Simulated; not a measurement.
Consider PtS2 in the CdI2 type structure (space group P-3m1, No. 164; relaxed with 0.1 eV smearing). At the level used here the layers collapse onto each other: c is far shorter than in real PtS2, a layered semiconductor, and the bands overlap. The results hold for this collapsed cell.

```yaml
crystal:
  lattice:
    - [3.55954, 0.00000, 0.00000]
    - [-1.77977, 3.08266, 0.00000]
    - [0.00000, 0.00000, 4.38228]
  atoms:
    - { symbol: Pt, position: [0.00000, 0.00000, 0.00000] }
    - { symbol: S, position: [0.66667, 0.33333, 0.27136] }
    - { symbol: S, position: [0.33333, 0.66667, 0.72864] }
```

Cartesian axes are those of the cell as printed.

The values are results of DFT with PBEsol-D3(BJ), PAW potentials and a 420 eV plane-wave cutoff, spin-orbit coupling left out, not measurements.

Strains are applied to the cell and any free atomic positions relax; under biaxial strain the out-of-plane vector relaxes too.

One change was made to it. Results:

```json
[
 {"quantity": "shortest interatomic distance", "base": "2.374 Å", "after": "2.364 Å"},
 {"quantity": "pressure (mean of the normal stresses, compression positive)", "base": "0.0 GPa", "after": "2.8 GPa"}
]
```

Question: What was done to the base?
A) biaxial strain −1.41 %, plane normal [001], relaxed out of plane
B) uniaxial strain ε_zz = +4.35 %
C) isotropic strain −0.31 %

Answer: A, biaxial strain −1.41 %, plane normal [001], relaxed out of plane. For comparison, the pressure in the other runs: uniaxial strain ε_zz = +4.35 % gives -2.0 GPa; isotropic strain −0.31 % gives 1.0 GPa.

Whether these cells are dynamically stable was not tested. All final runs are without spin polarisation.
